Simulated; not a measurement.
The parent structure is Ba in the bcc (W type) structure (space group Im-3m, No. 229; a = 5.069 Å).

The other end (x = 1) is Be in the bcc (W type) structure (space group Im-3m, No. 229; a model cell, its experimental status unchecked): 7.81 Å³/atom, gap zero; this end may not be an ambient phase.

All numbers come from r2SCAN/PAW, without spin-orbit coupling.

Before the change:

The band gap is zero.

It is then changed as follows: a fraction x = 0.5 of the Ba sites is given to Be, ordered in a cell of 4 atoms (starting symmetry Fd-3m) and fully relaxed.

Tabulated Pauling electronegativity and covalent radius: Ba 0.89, 2.15 Å; Be 1.57, 0.96 Å.

Starting cell:

```yaml
crystal:
  lattice:
    - [-4.17797, -4.17797, 0.00000]
    - [-4.17797, 0.00000, -4.17797]
    - [0.00000, -4.17797, -4.17797]
  atoms:
    - { symbol: Ba, position: [0.00000, 0.00000, 0.00000] }
    - { symbol: Be, position: [0.25000, 0.25000, 0.25000] }
    - { symbol: Be, position: [0.50000, 0.50000, 0.50000] }
    - { symbol: Ba, position: [0.75000, 0.75000, 0.75000] }
```

How does this affect the mixing energy?

The mixing energy amounts to +0.59 eV/atom (to 0.01 eV only: unlike meshes or grids) (against an end that may be hypothetical).

Predict the new gap character.

The gap character (in this cell's own zone, which can be folded) comes out as indirect, Γ–X (55 % along) → Γ.

How does this affect the band gap?

The band gap becomes 0.14 eV (base: zero).

These are small ordered cells, not random alloys; other orderings at the same x differ. Stability against distortions was not tested. This is not the structure that Be has at room temperature and ambient pressure. k-point labels follow each cell's own Brillouin zone.
